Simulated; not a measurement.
A self-consistent single point of BaCaHfSnO6 (F-43m, 10 atoms in the cell) with the unnamed code.

Method of the run: HSE06, default PAW files made with PBE (plane waves; the unnamed code).

```xyz
10
Lattice="0.0000 4.1171 4.1171 4.1171 0.0000 4.1171 4.1171 4.1171 0.0000" Properties=species:S:1:pos:R:3 pbc="T T T"
Ba     2.0586     2.0586     2.0586
Ca     6.1757     6.1757     6.1757
Hf     0.0000     0.0000     0.0000
Sn     4.1171     4.1171     4.1171
O      2.0572     4.1171     4.1171
O      4.1171     6.1770     4.1171
O      6.1770     4.1171     4.1171
O      4.1171     2.0572     4.1171
O      4.1171     4.1171     6.1770
O      4.1171     4.1171     2.0572
```

Reference input (self-consistent single point, DFT, PBE0, plane waves, default PAW files made with PBE): basis.ecutwfc = 420 eV; kpoints.mp_grid.grid = 3 3 3; hamiltonian.xc = pbe0; hamiltonian.pseudopotentials = {kind: paw} (the program's default PAW files); scf.occupations.method = fixed. This run's input differs from it in these lines:

Unnamed-code input:
```diff
@@ -23,3 +23,3 @@
 hamiltonian:
-  xc: pbe0
+  xc: hse06
   pseudopotentials:
```

Log, with long lists cut:

```
   [... inner SCF lines left out ...]
SCF 1 stopped early in 3 iterations: F = -32928.653518 eV  dr2 = 7.21e-5
Functional: x = pbe(κ = 0.804, μ = 0.2195149727645171) + 0.25 (exact − pbe) at short range (hse, ω = 0.20786987370883472 Å⁻¹), c = pbe(β = 0.06672455060314922); HSE06 as pw.x's `hse` composes it (authors' and Libxc's form: `xc: wpbeh`)
Exchange kernel: α = 0.2500, screened, ω = 0.2079 Å⁻¹, Wigner–Seitz truncation, v(0) = 1036.6805 eV·Å³, q-mesh 3×3×3, nearest image of the exchange supercell L = 17.47 Å, pair-density grid 24×24×24, without the augmentation charges, whose exchange [...]
   [... lines left out ...]
hybrid outer 2: dexx = +4.618e-6 eV, tail = 2.19e-7 eV, Δε = 8.56e-3 eV (about 3.24e-4 eV left of the loop's levels), ΔF = 5.34e-3 eV/Å (tail 1.21e-3)
Exchange kernel: α = 0.2500, screened, ω = 0.2079 Å⁻¹, Wigner–Seitz truncation, v(0) = 1036.6805 eV·Å³, q-mesh 3×3×3, nearest image of the exchange supercell L = 17.47 Å, pair-density grid 24×24×24, without the augmentation charges, whose exchange [...]
SCF 4 converged in 2 iterations: F = -32937.869927 eV  dr2 = 8.91e-10
hybrid outer 3: dexx = +4.070e-9 eV, tail = 2.40e-9 eV, Δε = 9.67e-5 eV (about 1.51e-5 eV left of the loop's levels), ΔF = 7.09e-5 eV/Å (tail 1.46e-4)
hybrid SCF converged: 3 outer / 14 inner (+3 warm-up), last move |dexx| = 4.07e-9 eV, tail = 2.40e-9 eV
Stability not checked (fock_operator)
Free energy (F): -32937.869927 eV
Frozen-core exchange: fock
Internal energy: -32937.869927 eV  (E = F + TS)
E sigma→0 (E₀):  -32937.869927 eV
Fermi energy:    9.025509 eV
--- Forces (eV/Å), atoms counted from 1 ---
  atom   1  Ba    -0.00000000     0.00000000     0.00000000
  atom   2  Ca     0.00000000    -0.00000000     0.00000000
  atom   3  Hf    -0.00000000    -0.00000000     0.00000000
  atom   4  Sn    -0.00000000     0.00000000     0.00000000
   [... lines left out ...]
  atom  10  O      0.00000000    -0.00000000     0.41843753
--- Stress (GPa, compression-positive) ---
       -2.141961      -0.000000       0.000000
       -0.000000      -2.141961       0.000000
       -0.000000       0.000000      -2.141961
  P = ⅓ Tr σ = -2.1420 GPa (-21.420 kbar)
  The stress holds the Pulay correction. Without it, at fixed plane waves, as pw.x and ABINIT print it: P = -2.5804 GPa
```

The run converged, with 17 iterations in all over 4 SCF loops. Against the reference run the pressure moves little (-2.16 to -2.14 GPa), the largest force moves little (0.427 to 0.418 eV/Å) and the gap on the mesh goes from 6.143 to 5.405 eV.

The starting cell comes from a database of computed structures (which also holds hypothetical and non-ambient phases and stackings), without a prior relaxation at this level. Its lattice was rescaled by a random factor within 2.5 % of one. Spin-orbit coupling is off. The unnamed code's pressure includes its estimate of the finite-basis (Pulay) stress.

Cost on one core of a shared machine: roughly 70 s.
